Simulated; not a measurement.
Substrate model: C(111) 1x1 surface, 12 top atoms, 3 bilayers, bottom bilayer H-capped and fixed, every top atom capped by H; cell 7.5 x 8.7 Å; about 5 Å thick over the host's atoms, 36 atoms held. Computed with PBE-D3(BJ) (plane waves to 420 eV, PAW). Sampling: 2x1x1 k points. Some slab states were started with spin and the others were run without it. Slab thickness, cell and mesh are as stated and are not converged limits. Energies are static: no zero-point or thermal part. Each state was relaxed from one prepared geometry.

One GeH3 a cell is brought to C(111):H. Relaxed result near the molecule:

```csv
atom,x (Å),y (Å),z (Å)
H(15),1.257,2.175,7.817
H(30),-0.001,4.351,7.816
H(31),1.257,6.527,7.819
H(47),3.771,2.175,7.819
H(62),2.513,4.351,7.818
H(79),-1.256,2.176,7.819
H(94),-2.514,4.352,7.819
Ge(a0),0.959,3.908,10.583
H(a1),-0.479,3.539,10.145
H(a2),1.956,2.852,10.047
H(a3),1.331,5.306,10.034
```

Task: What is the adsorption energy against the free GeH3 and the slab before, and how much of it is dispersion?

Result: -0.25 eV (negative: bound); the D3 term gives -0.24 eV of it, the free GeH3 being spin-polarised. Its closest contacts to the rest of the cell: H(a2)...H(15) 2.43 Å, H(a1)...H(30) 2.51 Å, H(a3)...H(31) 2.53 Å.
